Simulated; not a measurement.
We consider AlSiCN (P3m1, No. 156, 4 atoms in the cell; start mp-1227998), described by dielectric-dependent PBEsol hybrid (PAW).

Run with plane-wave cutoff 460 eV, 9×9×6 k mesh (along the axes of the cell as run), Fermi–Dirac smearing 0.01 eV, exact-exchange fraction 0.171 as found, scalar-relativistic PAW data made under PBE.

The cell is the one relaxed with PBEsol. Conventional cell: a = 3.0941 Å, b = 3.0941 Å, c = 5.0268 Å, α = 90.00°, β = 90.00°, γ = 120.00°.

```
AlCNSi
1.0
    3.09407     0.00000     0.00000
   -1.54703     2.67954     0.00000
    0.00000     0.00000     5.02683
Al Si C N
1 1 1 1
Direct
  0.33333   0.66667   0.50719
  0.66667   0.33333   0.99732
  0.33333   0.66667   0.10847
  0.66667   0.33333   0.63701
```

**Question.** List the 10 lowest band energies at Γ above −25 eV (eV, relative to the valence band maximum), grouping those that round alike.

**Answer.** At Γ: -17.39, -13.34, -8.19, -2.08 (×2), -0.42, 0.00 (×2), 5.41, 7.52.

Note: the run warned that its exchange threshold was loose for the stress; cell and atoms aren't relaxed at this level (pressure -2.8 GPa).

A start named mp-… is a Materials Project structure, which need not be a measured phase.
